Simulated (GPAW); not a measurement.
## Several settings converged on a (001) slab of MoSe2 (cut from a parent of space group no. 187; 3 atoms in the cell)

```yaml
crystal:
  lattice:
    - [3.33032, 0.00000, 0.00000]
    - [-1.66516, 2.88414, 0.00000]
    - [0.00000, 0.00000, 17.31739]
  atoms:
    - { symbol: Mo, position: [0.00000, 0.00000, 0.50000] }
    - { symbol: Se, position: [0.33333, 0.66667, 0.59578] }
    - { symbol: Se, position: [0.33333, 0.66667, 0.40422] }
```

Base method: PBEsol, LCAO dzp, GPAW PAW datasets PBEsol (made by gpaw-setup) (GPAW).

Base settings: mode = lcao; h = 0.18 Å; basis = dzp; xc = PBEsol; kpts = 4 4 1; mesh shift (steps) = 0 0 0; occupations.name = fermi-dirac; occupations.width = 0.02 eV; symmetry.symmorphic = false; symmetry.tolerance = 0.0005.

Core times come from one kind of shared machine, to one figure; runs under 30 s give none. Their noise hides any trend with vacuum and among the coarser k-meshes, so small differences there don't show which setting is cheaper.

**The vacuum**

The mesh stays at the base's, so the ladder's end is converged at best in this setting alone.

Only quantities that move along the ladder and can be compared are tabulated; forces are left out, as grid noise moves with the cell. All steps keep one k-point along the normal, so at thin vacuum the energies also hold a sampling error and aren't interlayer interaction energies.

| vacuum between outermost atoms (Å) | free energy less the last step's (meV/atom) | core time / last (rough) |
|---|---|---|
| 3.0 | 278.26 | 1 |
| 4.0 | 56.88 | 0.9 |
| 5.0 | 14.03 | – |
| 6.0 | 4.33 | 0.7 |
| 7.0 | 0.28 | 0.6 |
| 8.0 | -0.72 | 0.7 |
| 10.0 | -0.62 | 0.6 |
| 12.0 | -0.23 | 0.7 |
| 14.0 | -0.05 | 1.0 |
| 20.0 | -0.16 | 0.9 |
| 30.0 | 0.00 | 1 |

Smallest vacuum between outermost atoms (Å) that holds the free energy within 2 meV/atom of the last step, with all finer ones: 7.0; the step before is off by 4.3 meV/atom.

**The k-point mesh**

Only quantities that move along the ladder and can be compared are tabulated.

```tsv
kpts	free energy less the last step's (meV/atom)	largest difference of a force vector from the last step's (eV/Å)	core time / last (rough)
2 2 1	297.44	0.458	0.07
3 3 1	-16.89	0.129	0.07
4 4 1	-14.74	0.003	0.09
5 5 1	2.00	0.000	0.08
6 6 1	1.26	0.010	0.1
7 7 1	0.43	0.001	0.06
8 8 1	0.42	0.001	0.1
10 10 1	0.15	0.000	0.1
11 11 1	0.07	0.000	0.2
13 13 1	0.03	0.000	0.2
18 18 1	0.04	0.000	0.5
21 21 1	0.00	0.000	1
```

Coarsest kpts that holds the forces within 0.02 eV/Å of the last step, with all finer ones: 4 4 1, at about 0.09 of the last step's time; the step before is off by 0.13 eV/Å.

Coarsest kpts that holds the free energy within 1 meV/atom of the last step, with all finer ones: 7 7 1, at about 0.06 of the last step's time; the step before is off by 1.3 meV/atom.

**The real-space grid spacing**

The h given is a target: GPAW rounds the number of grid points along each axis, so neighbouring values can share the same in-plane grid, and the energy moves in jumps and plateaus.

The mesh stays at the base's, so the ladder's end is converged at best in this setting alone.

Only quantities that move along the ladder and can be compared are tabulated.

| h | free energy less the last step's (meV/atom) | largest difference of a force vector from the last step's (eV/Å) | core time / last (rough) |
|---|---|---|---|
| 0.255 Å | 143.66 | 0.005 | – |
| 0.232 Å | 130.80 | 0.019 | – |
| 0.215 Å | 125.47 | 0.048 | – |
| 0.195 Å | 28.02 | 0.002 | 0.2 |
| 0.18 Å | 25.63 | 0.029 | 0.4 |
| 0.164 Å | 23.86 | 0.042 | 0.3 |
| 0.147 Å | 4.91 | 0.018 | 0.5 |
| 0.127 Å | 0.00 | 0.000 | 1 |

Coarsest h that holds the forces within 0.01 eV/Å: not settled: the last two steps still differ by 0.018 eV/Å, over half the tolerance, so the ladder does not show it.

Coarsest h that holds the free energy within 2 meV/atom: not settled: the last two steps still differ by 4.9 meV/atom, over half the tolerance, so the ladder does not show it.

On the base run: the starting cell comes from a database of computed structures (which also holds hypothetical and non-ambient phases and stackings), without a prior relaxation at this level. The slab is cut from that crystal, and its faces are unrelaxed. Its lattice was rescaled by up to half a per cent. Spin polarisation is off. Values carry the incompleteness of an atom-centred basis.

Left out of this page: 1 run of the series outside the window shown, repeating another row's setting, or not comparable.
